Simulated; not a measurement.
# Bare wurtzite ZnO nanowire along [0001], 48 atoms a period

All values below come from PBE (plane waves to 420 eV, PAW). Mesh 1×1×6. No spin polarisation, so a magnetic state wasn't tested. It repeats along c; a and b span vacuum. An idealised model, cut from the bulk lattice. It keeps the symmetry and period of its start, so it need not be a minimum against all distortions. Buckling under compression is shut out by symmetry and the short period.

period along the axis (48 atoms): 5.400 Å
largest distance between nuclei across the axis: 10.00 Å
energy over the bulk wurtzite ZnO: +208 meV/atom
PBE gap: 1.48 eV, direct at Γ
electron mass along the axis (PBE): 0.29 mₑ
hole mass along the axis (PBE): 1.9 mₑ
valence and conduction edges under the vacuum level (PBE): 6.06 and 4.57 eV
axial stiffness dF/dε: 144 nN

```xyz
48
Lattice="21.0000 0.0000 0.0000 0.0000 20.5000 0.0000 0.0000 0.0000 5.4004" Properties=species:S:1:pos:R:3 pbc="T T T"
Zn     5.8578     9.5210     0.1358
O      5.5890     9.3137     1.9805
Zn     5.8578    10.9790     2.8360
O      5.5890    11.1863     4.6807
Zn     7.5476     6.5942     0.1358
O      7.2336     6.4651     1.9805
Zn     7.0964     8.2849     2.6726
O      7.1952     8.3420     4.6867
Zn     7.0964    12.2151    -0.0276
O      7.1952    12.1580     1.9865
Zn     7.5476    13.9058     2.8360
O      7.2336    14.0349     4.6807
Zn     8.8102     5.8653     2.8360
O      8.8554     5.5287     4.6807
Zn     8.8971     9.3245    -0.0482
O      8.8397     9.2914     1.9788
Zn     8.8971    11.1755     2.6520
O      8.8397    11.2086     4.6790
Zn     8.8102    14.6347     0.1358
O      8.8554    14.9713     1.9805
Zn    10.5000     6.3199    -0.0276
O     10.5000     6.4340     1.9865
Zn    10.5000     8.3991     2.6520
O     10.5000     8.3328     4.6790
Zn    10.5000    12.1009    -0.0482
O     10.5000    12.1672     1.9788
Zn    10.5000    14.1801     2.6726
O     10.5000    14.0660     4.6867
Zn    12.1898     5.8653     2.8360
O     12.1446     5.5287     4.6807
Zn    12.1029     9.3245    -0.0482
O     12.1603     9.2914     1.9788
Zn    12.1029    11.1755     2.6520
O     12.1603    11.2086     4.6790
Zn    12.1898    14.6347     0.1358
O     12.1446    14.9713     1.9805
Zn    13.4524     6.5942     0.1358
O     13.7664     6.4651     1.9805
Zn    13.9036     8.2849     2.6726
O     13.8048     8.3420     4.6867
Zn    13.9036    12.2151    -0.0276
O     13.8048    12.1580     1.9865
Zn    13.4524    13.9058     2.8360
O     13.7664    14.0349     4.6807
Zn    15.1422     9.5210     0.1358
O     15.4110     9.3137     1.9805
Zn    15.1422    10.9790     2.8360
O     15.4110    11.1863     4.6807
```
